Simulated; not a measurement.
What uniaxial strain ε_yy = +0.73 % does to KNbO3

Take KNbO$_{3}$ (space group P4mm, No. 99; a = 3.9753 Å, c = 4.1075 Å) as the base. Axes: x, y, z lie along a, b, c of the conventional cell.

Perturbation: uniaxial strain ε_yy = +0.73 %, all other strain components held at zero, atoms relaxed at fixed cell.

The values are results of an electronic-structure code, r2SCAN, PAW, cutoff 500 eV, spin-orbit coupling left out, not measurements. k-mesh 8×8×8 (Γ-centred); smearing 0.05 eV (Fermi–Dirac).

```csv
quantity,base,changed,shift
volume per atom,12.98 Å³,13.08 Å³,+0.095 Å³
space group,P4mm (No. 99),Pmm2 (No. 25),–
shortest interatomic distance,1.845 Å,1.845 Å,0.000 Å
energy relative to the base (free energy F),0 meV/atom,+0.8 meV/atom,+0.8 meV/atom
"pressure (mean of the normal stresses, compression positive)",0.00 GPa,-1.29 GPa,-1.29 GPa
band gap,2.00 eV,1.98 eV,-0.02 eV
gap character,–,"indirect, R → Γ",–
smallest direct gap,2.90 eV,2.86 eV,-0.04 eV
"stress (xx, yy, zz, yz, xz, xy; compression positive)",–,"(-0.64, -2.68, -0.55, 0.00, 0.00, 0.00) GPa",–
```

Cost of the whole job for the changed cell (relaxation, final SCF and bands): around 3 core-minutes (rough).

No phonon test of stability was made. This is not the structure that KNbO3 has at room temperature and ambient pressure. k-point labels follow each cell's own Brillouin zone.
